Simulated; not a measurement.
Base system: La2O3 (space group P-3m1, No. 164; a = 3.940 Å, c = 6.188 Å).

Now apply this change: the cell is scaled by 1.0084 in all directions; the atoms relax in the strained cell.

Levels (PAW): PBE (420 eV, spin-orbit coupling left out); r2SCAN (500 eV, without spin-orbit coupling).

The geometry is relaxed with PBE.

| Quantity | Result |
|---|---|
| PBE gap character | indirect, L → M |
| PBE band gap | 3.79 eV |
| PBE pressure | -2.81 GPa |

### Question
What does r2SCAN give at this geometry for the gap character, band gap and pressure?

### Answer
The gap character becomes indirect, L → K (PBE: indirect, L → M); the band gap rises by 0.37 eV, from 3.79 eV to 4.16 eV; the pressure falls by 1.39 GPa, to a stronger tension (-2.81 GPa → -4.20 GPa).

Single points use the geometry relaxed with PBE. Their cutoffs differ, which shifts pressures a little. Stability against distortions was not tested.
